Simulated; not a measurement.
System: BaAl₄ (I4/mmm, No. 139). Method: rVV10 (plane waves, PAW).

Settings: plane-wave cutoff 500 eV, scalar-relativistic PAW data made under PBE.

Computed at the level's own relaxed cell.

Problem. Estimate the volume per atom, equilibrium lattice constant a and c axis length that the calculation returns.

Solution. 
volume per atom: 23.75 Å³/atom
equilibrium lattice constant a: 4.581 Å
c axis length: 11.318 Å

Spin–orbit coupling is not included.

Computing time: about 7 core-minutes (a rough figure).
